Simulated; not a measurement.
# MnP-type NiSi (1 0 0) on wurtzite ZnO (0 0 1) (film strained to the substrate, faces as cut)

A periodic stack without vacuum, MnP-type NiSi (1 0 0) on wurtzite ZnO (0 0 1) (film strained to the substrate, faces as cut): substrate slab Zn12O12, film Ni8Si6, surface cells [[-1, 1], [-1, -1]] and [[0, 1], [-1, 0]], film strained by -2.5 and +1.1 %, faces O/Zn and Ni/Ni as cut (like faces can put a slab off its formula).

The start was prepared with a machine-learned potential, and the result is one local minimum, with the in-plane cell held and forces under 0.04 eV/Å; the film can end far from its bulk form.

Level of theory: PBE (plane waves to 420 eV, PAW). Scalar-relativistic, without spin–orbit coupling; the runs are not spin-polarised; PBE gaps are too small against experiment. Its k-point mesh 6×9×1, Fermi–Dirac width 0.05 eV.

| Item | Result |
|---|---|
| interface area | 18.6 Å² |
| period | 25.55 Å |
| gaps between the outermost planes at the two interfaces | 1.92 and 1.82 Å |
| Ni–Zn contacts across the interfaces within 1.22 times the sum of covalent radii | 6, mean 2.75 Å |
| Ni–O contacts across the interfaces within 1.22 times the sum of covalent radii | 2, mean 1.92 Å |
| Si–Zn contacts across the interfaces within 1.22 times the sum of covalent radii | 1, mean 2.72 Å |

```yaml
crystal:
  lattice:
    - [5.67913, 0.00019, 0.16005]
    - [0.00094, 3.27933, -0.03301]
    - [1.21643, 0.29255, 25.59579]
  atoms:
    - { symbol: Zn, position: [0.41893, 0.99415, 0.05731] }
    - { symbol: Zn, position: [0.92563, 0.49414, 0.05682] }
    - { symbol: Zn, position: [0.71997, 0.99489, 0.16062] }
    - { symbol: Zn, position: [0.21936, 0.49489, 0.16143] }
    - { symbol: O, position: [0.39410, 0.99512, 0.13509] }
    - { symbol: O, position: [0.89641, 0.49512, 0.13498] }
    - { symbol: O, position: [0.76233, 0.99434, 0.03402] }
    - { symbol: O, position: [0.26610, 0.49443, 0.03071] }
    - { symbol: Zn, position: [0.35091, 0.99549, 0.26498] }
    - { symbol: Zn, position: [0.84971, 0.49548, 0.26460] }
    - { symbol: Zn, position: [0.64857, 0.99615, 0.36878] }
    - { symbol: Zn, position: [0.14657, 0.49604, 0.36829] }
    - { symbol: O, position: [0.32365, 0.99624, 0.34301] }
    - { symbol: O, position: [0.82247, 0.49636, 0.34259] }
    - { symbol: O, position: [0.69234, 0.99571, 0.23866] }
    - { symbol: O, position: [0.19255, 0.49569, 0.23925] }
    - { symbol: Zn, position: [0.27891, 0.99607, 0.47104] }
    - { symbol: Zn, position: [0.77774, 0.49639, 0.47353] }
    - { symbol: Zn, position: [0.57097, 0.99607, 0.58020] }
    - { symbol: Zn, position: [0.07792, 0.49572, 0.57864] }
    - { symbol: O, position: [0.25334, 0.99593, 0.54856] }
    - { symbol: O, position: [0.75019, 0.49621, 0.55232] }
    - { symbol: O, position: [0.62253, 0.99658, 0.44692] }
    - { symbol: O, position: [0.11827, 0.49634, 0.44633] }
    - { symbol: Ni, position: [0.41825, 0.49488, 0.75411] }
    - { symbol: Ni, position: [0.34082, 0.49559, 0.65534] }
    - { symbol: Ni, position: [0.95977, 0.99575, 0.65979] }
    - { symbol: Ni, position: [0.79343, 0.99488, 0.75824] }
    - { symbol: Si, position: [0.03994, 0.49523, 0.71651] }
    - { symbol: Si, position: [0.56410, 0.99530, 0.68656] }
    - { symbol: Ni, position: [0.32927, 0.49365, 0.95559] }
    - { symbol: Ni, position: [0.26428, 0.49419, 0.85637] }
    - { symbol: Ni, position: [0.88247, 0.99415, 0.85943] }
    - { symbol: Ni, position: [0.74431, 0.99361, 0.95962] }
    - { symbol: Si, position: [0.96920, 0.49382, 0.92296] }
    - { symbol: Si, position: [0.66157, 0.49442, 0.82099] }
    - { symbol: Si, position: [0.47977, 0.99394, 0.89858] }
    - { symbol: Si, position: [0.17334, 0.99458, 0.79200] }
```
